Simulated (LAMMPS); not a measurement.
Twist boundaries about [110] in Al (fcc) at 0 K, each the lowest of many starting structures.

Level of theory: classical force field (static), pair style eam/fs, file Al_mm.eam.fs, run in LAMMPS.

```csv
rotation (°),energy,Σ,excess volume,plane
38.9,0.570 J/m²,9,0.37 Å,(110)
70.5,0.483 J/m²,3,0.35 Å,(110)
109,0.483 J/m²,3,0.35 Å,(110)
```
